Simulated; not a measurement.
A user runs the unnamed code on CdI2 (P-3m1, 12 atoms in the cell) and asks whether the run is sound. The aim is a self-consistent single point with DFT, PBE, plane waves, PAW files.

Cell that was meant: a = 4.3128 Å, b = 4.3128 Å, c = 29.2875 Å, α = 90.00°, β = 90.00°, γ = 120.00°.

Part of the input:

Unnamed-code input:
```yaml
    - { symbol: I, position_ang: [2.15640482, 1.24499809, 5.59009615] }
    - { symbol: I, position_ang: [2.15640482, 1.24499809, 27.56242202] }
    - { symbol: I, position_ang: [-0.00000182, 2.48999991, 1.72503098] }
basis:
  ecutrho_ratio: 1
kpoints:
  mp_grid:
    grid: [5, 5, 1]
```

The program printed (abridged):

```
   [... lines left out ...]
Symmetry: 12 space group operations
Space group: P-3m1 (ITA 164), of the structure as read, at distance tolerance 7.8e-5 Å
k-points: 5 of 25
Initial density: superposition of atomic densities (chi_scale 0.1, normalization cell, long waves kept (reshape's long-wave potential 0.26 eV rms))
Initial wavefunctions: pseudopotential atomic-orbital guess
Eigensolver: davidson
Functional: x = pbe(κ = 0.804, μ = 0.2195149727645171), c = pbe(β = 0.06672455060314922)
SCF iter   1: F=—  HF=-93142.058426 eV  |F-HF|=—  |Δ(HF+E_count)|=         —  Δρ=5.97e-2  dr2=3.64e1  ethr=3.10e-3  ⟨swp⟩=7.4  Hψ=2616  notcnv=0  defer=11
all-band conjugate gradients solve this SCF's bands
preconditioner: auto → Resta (q_TF=auto, 2.395 Å⁻¹)
   [... lines left out ...]
SCF iter   7: F=—  HF=-93131.514934 eV  |F-HF|=—  |Δ(HF+E_count)|=   2.09e-3  Δρ=5.00e-5  dr2=5.66e-5  ethr=3.08e-8  ⟨swp⟩=2.4  Hψ=1125  notcnv=0  defer=86
SCF iter   8: F=—  HF=-93131.514938 eV  |F-HF|=—  |Δ(HF+E_count)|=   3.41e-6  Δρ=1.99e-5  dr2=2.49e-6  ethr=2.62e-8  ⟨swp⟩=2.0  Hψ=670  notcnv=0  defer=86
SCF iter   9: F=-93131.514940 eV  HF=-93131.514939 eV  |F-HF|=1.27e-7  |Δ(HF+E_count)|=   1.65e-6  Δρ=4.19e-6  dr2=6.37e-8  ethr=4.63e-11  ⟨swp⟩=14.4  Hψ=4319  notcnv=0
SCF 1 converged in 9 iterations: F = -93131.514940 eV  dr2 = 6.37e-8
Free energy (F): -93131.514940 eV
Internal energy: -93131.514940 eV  (E = F + TS)
E sigma→0 (E₀):  -93131.514940 eV
Fermi energy:    6.230749 eV
--- Forces (eV/Å), atoms counted from 1 ---
  atom   1  Cd     0.00000000     0.00000000     0.00000000
  atom   2  Cd     0.00000000    -0.00000000     0.20176033
  atom   3  Cd    -0.00000000     0.00000000    -0.20176033
  atom   4  Cd    -0.00000000     0.00000000     0.00000000
  atom   5  I     -0.00000000    -0.00000000    -0.07155847
  atom   6  I      0.00000000     0.00000000     0.07155847
  atom   7  I     -0.00000000    -0.00000000     0.07553957
  atom   8  I      0.00000000     0.00000000    -0.07553957
   [... lines left out ...]
  P = ⅓ Tr σ = 2.3737 GPa (23.737 kbar)
  The stress holds the Pulay correction, which leaves out the density cutoff's part. Without it, at fixed plane waves, as pw.x and ABINIT print it …
settings of this run that can trade accuracy for cost: basis.ecutrho_ratio < 4. Do not mix this run's numbers with those of runs without the same settings …
```

### Question
Is this run sound? If not, what is wrong?

### Answer
The run is not sound. The fault is a density cutoff or grid that is too coarse. The charge density holds wave vectors up to twice those of the orbitals (four times the energy cutoff), and augmentation charges need more still. To fix it, restore the density cutoff. The run converged in 9 iterations without an error; against the sound input the free energy drops by 186 meV/atom, the pressure goes from 0.20 to 2.37 GPa, the largest force goes from 0.054 to 0.202 eV/Å and the gap on the mesh goes from 2.430 to 2.392 eV. The full log also holds (shortened here): “WARN basis.ecutrho_ratio = 1 (ecutrho = 420 eV) is below the records' recommended cutoff”. At a fixed set of plane waves, without the program's Pulay estimate, the pressure is 2.22 GPa against 0.18 GPa.

The sound input it was made from differs as follows (other fixes are possible):
```diff
-basis:
-  ecutrho_ratio: 1
```

With that input, the run converged in 10 iterations: free energy E − TS (on the zero of these files) -93129.2858 eV; top of the valence band (on the code's own zero) 5.03 eV; gap on the k-point mesh 2.43 eV; pressure 0.20 GPa; largest force (vector length) 0.054 eV/Å (DFT, PBE, plane waves, PAW files).

On the sound input: the starting cell comes from a database of computed structures (which also holds hypothetical and non-ambient phases and stackings), without a prior relaxation at this level. Its lattice was rescaled by a random factor within 2.5 % of one. Spin-orbit coupling is off. The unnamed code's pressure includes its estimate of the finite-basis (Pulay) stress.
